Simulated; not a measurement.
A computed series for TiSi2: pressure series

Base system: TiSi2 (space group Cmcm, No. 63; a = 3.546 Å, b = 13.565 Å, c = 3.580 Å).

Cell and atoms are relaxed at each pressure.

All numbers come from PBE (PAW; 420 eV plane waves; no SOC), earlier PAW set.

Notes on the quantities. enthalpy: H = E + PV relative to the base's energy.

```csv
change,volume per atom,enthalpy
base,14.35 Å³,–
pressure −2 GPa,14.59 Å³,-0.18 eV/atom
pressure −1 GPa,14.47 Å³,-0.09 eV/atom
pressure 3 GPa,14.03 Å³,+0.27 eV/atom
pressure 7 GPa,13.65 Å³,+0.61 eV/atom
pressure 15 GPa,13.02 Å³,+1.28 eV/atom
pressure 30 GPa,12.15 Å³,+2.45 eV/atom
pressure 50 GPa,11.30 Å³,+3.91 eV/atom
pressure 75 GPa,10.53 Å³,+5.61 eV/atom
pressure 100 GPa,9.95 Å³,+7.21 eV/atom
```

Load acts through the strain it causes; cell and atoms are relaxed under it. Whether these cells are dynamically stable was not tested. Competing high-pressure phases were not computed. All final runs are without spin polarisation.
